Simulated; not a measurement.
Cell and atoms of molten Si33N40: The frame is taken from the liquid, at a set temperature of 3300 K (mean kinetic temperature of the stretch 3530 K), run with the CHGNet potential and a short-range wall. N atoms were pushed apart under 1.9 Å during the dynamics, to hinder bonds among them. The volume is set by the preparation, not predicted. It is a model cell: composition and starting density were chosen by hand, and all elements were melted together. Formal charges leave 12 electrons over. Levels lie close to the Fermi energy in this frame, and no moments were tried. The stretch lasted under a few ps.

```yaml
crystal:
  lattice:
    - [9.43830, 0.00000, 0.00000]
    - [0.00000, 9.43830, 0.00000]
    - [0.00000, 0.00000, 9.43830]
  atoms:
    - { symbol: Si, position: [0.21869, 0.16887, 0.57574] }
    - { symbol: Si, position: [0.10578, 0.00734, 0.97274] }
    - { symbol: Si, position: [0.11773, 0.68437, 0.04081] }
    - { symbol: Si, position: [0.21187, 0.46060, 0.70884] }
    - { symbol: Si, position: [0.66821, 0.98882, 0.68137] }
    - { symbol: Si, position: [0.35955, 0.44170, 0.02151] }
    - { symbol: Si, position: [0.40529, 0.41018, 0.36986] }
    - { symbol: Si, position: [0.02700, 0.72365, 0.70029] }
    - { symbol: Si, position: [0.07652, 0.93002, 0.30118] }
    - { symbol: Si, position: [0.81382, 0.73863, 0.84324] }
    - { symbol: Si, position: [0.39430, 0.10077, 0.92841] }
    - { symbol: Si, position: [0.52921, 0.52808, 0.87406] }
    - { symbol: Si, position: [0.01733, 0.42571, 0.56003] }
    - { symbol: Si, position: [0.65433, 0.23785, 0.86367] }
    - { symbol: Si, position: [0.91628, 0.18751, 0.78023] }
    - { symbol: Si, position: [0.93942, 0.71325, 0.27530] }
    - { symbol: Si, position: [0.29512, 0.73312, 0.27282] }
    - { symbol: Si, position: [0.67986, 0.33913, 0.60065] }
    - { symbol: Si, position: [0.67527, 0.56832, 0.36417] }
    - { symbol: Si, position: [0.49317, 0.79260, 0.48876] }
    - { symbol: Si, position: [0.90998, 0.38950, 0.06159] }
    - { symbol: Si, position: [0.34447, 0.94338, 0.67137] }
    - { symbol: Si, position: [0.14252, 0.23664, 0.95349] }
    - { symbol: Si, position: [0.76894, 0.06082, 0.28475] }
    - { symbol: Si, position: [0.23411, 0.69892, 0.47598] }
    - { symbol: Si, position: [0.51877, 0.87104, 0.17963] }
    - { symbol: Si, position: [0.83714, 0.48063, 0.76549] }
    - { symbol: Si, position: [0.76265, 0.62528, 0.12692] }
    - { symbol: Si, position: [0.17079, 0.23988, 0.31307] }
    - { symbol: Si, position: [0.57178, 0.14826, 0.38940] }
    - { symbol: Si, position: [0.60181, 0.30492, 0.14804] }
    - { symbol: Si, position: [0.90675, 0.90475, 0.63733] }
    - { symbol: Si, position: [0.48254, 0.77129, 0.83008] }
    - { symbol: N, position: [0.99640, 0.12508, 0.90705] }
    - { symbol: N, position: [0.73756, 0.09789, 0.82219] }
    - { symbol: N, position: [0.05593, 0.78508, 0.53714] }
    - { symbol: N, position: [0.85146, 0.64627, 0.71363] }
    - { symbol: N, position: [0.59338, 0.04458, 0.21014] }
    - { symbol: N, position: [0.69529, 0.16078, 0.54049] }
    - { symbol: N, position: [0.64694, 0.82280, 0.78093] }
    - { symbol: N, position: [0.27896, 0.64492, 0.07817] }
    - { symbol: N, position: [0.29038, 0.33782, 0.85234] }
    - { symbol: N, position: [0.81416, 0.27348, 0.97098] }
    - { symbol: N, position: [0.36827, 0.76988, 0.60464] }
    - { symbol: N, position: [0.85211, 0.40836, 0.59374] }
    - { symbol: N, position: [0.09222, 0.62220, 0.87826] }
    - { symbol: N, position: [0.59162, 0.39210, 0.76991] }
    - { symbol: N, position: [0.71360, 0.62698, 0.94919] }
    - { symbol: N, position: [0.67428, 0.47167, 0.18759] }
    - { symbol: N, position: [0.28486, 0.99674, 0.84845] }
    - { symbol: N, position: [0.87669, 0.59681, 0.38020] }
    - { symbol: N, position: [0.07696, 0.32828, 0.11985] }
    - { symbol: N, position: [0.32336, 0.58853, 0.36591] }
    - { symbol: N, position: [0.95589, 0.66109, 0.12035] }
    - { symbol: N, position: [0.40734, 0.86715, 0.31453] }
    - { symbol: N, position: [0.74284, 0.24525, 0.25862] }
    - { symbol: N, position: [0.16265, 0.57372, 0.56970] }
    - { symbol: N, position: [0.16125, 0.06468, 0.39589] }
    - { symbol: N, position: [0.04681, 0.38030, 0.74778] }
    - { symbol: N, position: [0.94216, 0.86717, 0.82012] }
    - { symbol: N, position: [0.13649, 0.02209, 0.54423] }
    - { symbol: N, position: [0.56329, 0.47680, 0.49158] }
    - { symbol: N, position: [0.35702, 0.24409, 0.45828] }
    - { symbol: N, position: [0.61190, 0.73938, 0.33055] }
    - { symbol: N, position: [0.52654, 0.87002, 0.99438] }
    - { symbol: N, position: [0.25453, 0.14066, 0.05436] }
    - { symbol: N, position: [0.06389, 0.30165, 0.43457] }
    - { symbol: N, position: [0.87825, 0.90472, 0.27724] }
    - { symbol: N, position: [0.10168, 0.73693, 0.33418] }
    - { symbol: N, position: [0.42107, 0.38305, 0.18813] }
    - { symbol: N, position: [0.54115, 0.95792, 0.56204] }
    - { symbol: N, position: [0.11320, 0.88141, 0.09625] }
    - { symbol: N, position: [0.50719, 0.22209, 0.96492] }
```

All values below come from PBE, scalar-relativistic without spin-orbit coupling (plane waves to 420 eV, PAW). Sampling: the zone centre alone; Fermi-Dirac width 0.1 eV; no spin polarisation. One k-point is coarse where levels lie close to the Fermi energy, as here: forces can move by some tenths of an eV/Å on a denser mesh.

Task: What static pressure (without the ions' kinetic part) does the frame have on this sampling and cutoff?

Result: 7.39 GPa

Task: List the forces that the calculation returns.

Result: 
```json
[
 {"atom": "Si1", "Fx": "2.75", "Fy": "5.60", "Fz": "1.71"},
 {"atom": "Si2", "Fx": "3.36", "Fy": "-4.05", "Fz": "0.10"},
 {"atom": "Si3", "Fx": "-1.63", "Fy": "2.64", "Fz": "-1.59"},
 {"atom": "Si4", "Fx": "-0.22", "Fy": "-1.15", "Fz": "5.01"},
 {"atom": "Si5", "Fx": "2.25", "Fy": "-0.25", "Fz": "0.52"},
 {"atom": "Si6", "Fx": "-0.85", "Fy": "1.69", "Fz": "0.37"},
 {"atom": "Si7", "Fx": "0.71", "Fy": "2.06", "Fz": "1.66"},
 {"atom": "Si8", "Fx": "2.74", "Fy": "-5.72", "Fz": "5.32"},
 {"atom": "Si9", "Fx": "-1.08", "Fy": "-0.64", "Fz": "-2.95"},
 {"atom": "Si10", "Fx": "-5.95", "Fy": "5.28", "Fz": "4.20"},
 {"atom": "Si11", "Fx": "-1.29", "Fy": "-0.98", "Fz": "4.03"},
 {"atom": "Si12", "Fx": "1.22", "Fy": "1.93", "Fz": "0.67"},
 {"atom": "Si13", "Fx": "2.13", "Fy": "-1.23", "Fz": "-3.45"},
 {"atom": "Si14", "Fx": "-0.64", "Fy": "3.25", "Fz": "3.55"},
 {"atom": "Si15", "Fx": "-4.11", "Fy": "1.71", "Fz": "-5.37"},
 {"atom": "Si16", "Fx": "-2.62", "Fy": "2.65", "Fz": "5.03"},
 {"atom": "Si17", "Fx": "-0.11", "Fy": "-1.78", "Fz": "-10.28"},
 {"atom": "Si18", "Fx": "-0.77", "Fy": "1.60", "Fz": "-3.61"},
 {"atom": "Si19", "Fx": "2.24", "Fy": "0.00", "Fz": "0.57"},
 {"atom": "Si20", "Fx": "4.67", "Fy": "2.40", "Fz": "-5.47"},
 {"atom": "Si21", "Fx": "1.17", "Fy": "-0.09", "Fz": "1.98"},
 {"atom": "Si22", "Fx": "0.70", "Fy": "1.68", "Fz": "0.27"},
 {"atom": "Si23", "Fx": "0.93", "Fy": "6.25", "Fz": "1.20"},
 {"atom": "Si24", "Fx": "1.02", "Fy": "-1.88", "Fz": "-2.51"},
 {"atom": "Si25", "Fx": "-3.57", "Fy": "-0.09", "Fz": "6.69"},
 {"atom": "Si26", "Fx": "3.07", "Fy": "0.62", "Fz": "-1.58"},
 {"atom": "Si27", "Fx": "2.21", "Fy": "-1.77", "Fz": "0.60"},
 {"atom": "Si28", "Fx": "-0.55", "Fy": "-1.63", "Fz": "-2.60"},
 {"atom": "Si29", "Fx": "-0.15", "Fy": "0.46", "Fz": "-1.70"},
 {"atom": "Si30", "Fx": "-1.12", "Fy": "-0.28", "Fz": "1.96"},
 {"atom": "Si31", "Fx": "-0.53", "Fy": "-0.37", "Fz": "0.17"},
 {"atom": "Si32", "Fx": "0.03", "Fy": "4.25", "Fz": "-1.98"},
 {"atom": "Si33", "Fx": "0.98", "Fy": "0.87", "Fz": "2.65"},
 {"atom": "N34", "Fx": "6.61", "Fy": "-1.77", "Fz": "5.20"},
 {"atom": "N35", "Fx": "-0.22", "Fy": "-3.50", "Fz": "-3.77"},
 {"atom": "N36", "Fx": "-2.18", "Fy": "2.88", "Fz": "4.42"},
 {"atom": "N37", "Fx": "2.46", "Fy": "-2.30", "Fz": "-5.56"},
 {"atom": "N38", "Fx": "0.44", "Fy": "-1.54", "Fz": "2.62"},
 {"atom": "N39", "Fx": "-1.71", "Fy": "1.70", "Fz": "0.12"},
 {"atom": "N40", "Fx": "2.75", "Fy": "1.59", "Fz": "-2.57"},
 {"atom": "N41", "Fx": "3.82", "Fy": "-1.76", "Fz": "2.81"},
 {"atom": "N42", "Fx": "-1.10", "Fy": "1.46", "Fz": "1.89"},
 {"atom": "N43", "Fx": "-2.48", "Fy": "2.06", "Fz": "-1.08"},
 {"atom": "N44", "Fx": "-4.89", "Fy": "-1.60", "Fz": "0.69"},
 {"atom": "N45", "Fx": "-7.13", "Fy": "-0.84", "Fz": "0.71"},
 {"atom": "N46", "Fx": "-0.07", "Fy": "0.70", "Fz": "-4.96"},
 {"atom": "N47", "Fx": "3.33", "Fy": "-1.56", "Fz": "-2.20"},
 {"atom": "N48", "Fx": "0.20", "Fy": "-1.62", "Fz": "0.95"},
 {"atom": "N49", "Fx": "1.35", "Fy": "2.98", "Fz": "0.11"},
 {"atom": "N50", "Fx": "-2.71", "Fy": "-3.10", "Fz": "-3.61"},
 {"atom": "N51", "Fx": "-5.15", "Fy": "-3.09", "Fz": "1.87"},
 {"atom": "N52", "Fx": "-0.85", "Fy": "0.18", "Fz": "-1.04"},
 {"atom": "N53", "Fx": "2.03", "Fy": "-2.56", "Fz": "0.51"},
 {"atom": "N54", "Fx": "-1.66", "Fy": "-2.97", "Fz": "-5.47"},
 {"atom": "N55", "Fx": "-5.19", "Fy": "-0.01", "Fz": "1.81"},
 {"atom": "N56", "Fx": "0.39", "Fy": "-0.91", "Fz": "0.75"},
 {"atom": "N57", "Fx": "-3.49", "Fy": "-6.06", "Fz": "4.84"},
 {"atom": "N58", "Fx": "-1.67", "Fy": "-3.91", "Fz": "-3.17"},
 {"atom": "N59", "Fx": "-0.44", "Fy": "0.40", "Fz": "-1.32"},
 {"atom": "N60", "Fx": "1.27", "Fy": "0.02", "Fz": "-0.59"},
 {"atom": "N61", "Fx": "-0.93", "Fy": "-1.33", "Fz": "-0.53"},
 {"atom": "N62", "Fx": "1.01", "Fy": "-1.85", "Fz": "-1.93"},
 {"atom": "N63", "Fx": "1.02", "Fy": "1.28", "Fz": "-1.88"},
 {"atom": "N64", "Fx": "0.28", "Fy": "-1.03", "Fz": "0.96"},
 {"atom": "N65", "Fx": "-2.38", "Fy": "0.02", "Fz": "2.06"},
 {"atom": "N66", "Fx": "-0.55", "Fy": "-2.04", "Fz": "-0.17"},
 {"atom": "N67", "Fx": "0.14", "Fy": "1.53", "Fz": "2.18"},
 {"atom": "N68", "Fx": "1.44", "Fy": "2.64", "Fz": "1.16"},
 {"atom": "N69", "Fx": "7.41", "Fy": "2.96", "Fz": "-2.89"},
 {"atom": "N70", "Fx": "0.86", "Fy": "-1.59", "Fz": "0.14"},
 {"atom": "N71", "Fx": "-3.02", "Fy": "-0.05", "Fz": "-1.92"},
 {"atom": "N72", "Fx": "-0.03", "Fy": "-0.01", "Fz": "1.39"},
 {"atom": "N73", "Fx": "4.05", "Fy": "1.58", "Fz": "2.26"}
]
```
(forces in eV/Å)
